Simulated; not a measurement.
What Mo on a S site (antisite), symmetric start does to MoS2

Start from a 12-atom supercell of MoS$_{2}$ in the 2H-MoS2 type structure (space group P6_3/mmc, No. 194; a = 3.149 Å, c = 12.091 Å; layered, stacked along the Cartesian z axis) at its relaxed geometry.

Modification: one S atom is replaced by Mo, atoms relaxed at fixed cell.

Level of theory: PBE-D3(BJ), PAW, cutoff 420 eV, spin-orbit coupling left out, earlier PAW set. Settings: 5×8×2 k-points, 0.01 eV Fermi–Dirac smearing.

| quantity | base | changed | shift |
|---|---|---|---|
| pressure | 0.0 GPa | -1.9 GPa | -1.9 GPa |
| largest displacement of a host atom from its site in the perfect cell, with the defect-free layer as the fixed reference (so the layers' approach counts) | – | 0.63 Å | – |
| shift of the substituted atom off its lattice site, with the same reference | – | 1.36 Å | – |

Final structure:

```
CELL_PARAMETERS angstrom
      4.72416    -2.72750     0.00000
      1.57472     2.72750     0.00000
      0.00000     0.00000    12.09150
ATOMIC_POSITIONS crystal
  Mo 0.82895 0.50000 0.27794
  Mo 0.31940 0.00000 0.27853
  Mo 0.17267 0.50000 0.73296
  Mo 0.69225 0.00000 0.72628
  Mo 0.82514 0.50000 0.53491
  S  0.34149 0.00000 0.60794
  S  0.16070 0.50000 0.14721
  S  0.65885 0.00000 0.15039
  S  0.15474 0.50000 0.41028
  S  0.65014 0.00000 0.41544
  S  0.84368 0.50000 0.85783
  S  0.35198 0.00000 0.86029
```

Cost of the whole job for the changed cell (relaxation, final SCF and bands): about 16 core-minutes (a rough figure).

Other magnetic orders, which the real material may have, were not ruled out. The cell is small, so the values are those of an ordered compound at a high defect concentration; dilute-limit values will differ. The mesh was chosen for an insulator and is coarse for the gapless case. The defect started on the symmetric site and kept its symmetry, so it may sit on a saddle. Seeded moments were not kept for Mo on a S site (antisite). The defect cell is spin-polarised and ends with 0.0 μB. The program warned that a D3 coordination switch lies within reach, so dispersion energies are less smooth here.
